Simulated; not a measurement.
# Monolayer 1T SnSe2 under +4 % biaxial strain

The numbers are results of HSE06, at the PBE geometry (plane waves to 420 eV, PAW), not measurements.

Set-up: 3 atoms; mesh 6x6x1; 0.025 eV smearing; dipole correction on; single point; on the structure that PBE left under its start's symmetry; no spin, no spin-orbit, no U.

- gap of the slab on its k-mesh = 1.53 eV
- highest filled level below the top vacuum level = 6.88 eV
- cost = around 4 core-minutes (rough)
